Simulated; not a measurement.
Base system: KBr in the rock salt structure (space group Fm-3m, No. 225).

```
CELL_PARAMETERS angstrom
      0.00000     3.27453     3.27453
      3.27453     0.00000     3.27453
      3.27453     3.27453     0.00000
ATOMIC_POSITIONS crystal
  K  0.00000 0.00000 0.00000
  Br 0.50000 0.50000 0.50000
```

Cartesian axes are those of the cell as printed.

All numbers come from PBEsol/PAW, scalar-relativistic without spin-orbit coupling.

For the base:

| Item | Result |
|---|---|
| Valence-band top at Γ | 0.00, 0.00, 0.00 eV |
| Band gap | 4.34 eV |
| Shortest interatomic distance | 3.275 Å |
| Gap character | direct at Γ |

The change: the cell is compressed by 1.50 % along z with no lateral relaxation, atoms relaxed at fixed cell.

Problem. How does this affect the energy relative to the base?

Solution. The energy increases by 1.0 meV/atom.

Problem. How does this affect the valence-band top at Γ?

Solution. The valence-band top at Γ (three highest levels, from the VBM) changes from 0.00, 0.00, 0.00 eV to 0.00, -0.01, -0.01 eV.

Problem. What does the calculation give for the band gap after the change?

Solution. The band gap rises by 0.03 eV to 4.37 eV.

Problem. Estimate the effect on the shortest interatomic distance.

Solution. The shortest interatomic distance shrinks by 0.0491 Å, from 3.275 Å to 3.225 Å.

Problem. How does this affect the gap character?

Solution. The gap character remains direct at Γ.

The cells carry an imposed strain or load. No phonon test of stability was made. Labels are those of the standard path for the cell's own space group.
